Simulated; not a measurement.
H on the unreconstructed (110) surface of CoAl (top plane Al + Co), one in a 1x1 cell, started at the site 'top Al'

Calculation: PBE (plane waves to 420 eV, PAW).

Model: slab of 8 atoms plus H, 6.2 Å thick at the start under the adsorbate (thin: gaps and levels are the slab's own), 10x8x1 mesh, Fermi-Dirac 0.1 eV, dipole correction, 4 atoms held, the rest relaxed; symmetry of the start imposed, which keeps H right above Al even if another site is lower in energy; no spin, no spin-orbit, no U, no dispersion correction.

The adsorption energy against ½ H2(g) is 0.83 eV and the work function of the top face is 5.84 eV. The change of the work function comes out as 1.00 eV and the shift of the top vacuum level against the bottom one, relative to the same slab when clean, is 0.99 eV. The energy released by relaxation is 0.055 eV, the height of the binding atom over the mean level of the top Al and Co atoms is 1.765 Å and the nearest host atoms of the binding atom (each atom of the cell counted once, at its closest periodic image) are Al at 1.63 Å, Co at 3.11 Å, Co at 4.00 Å. The host atoms bonded to the adsorbate at the end is Al, the largest move of a host atom is 0.08 Å and the cost is about 4 core-minutes (a rough figure).

More negative is more strongly bound.
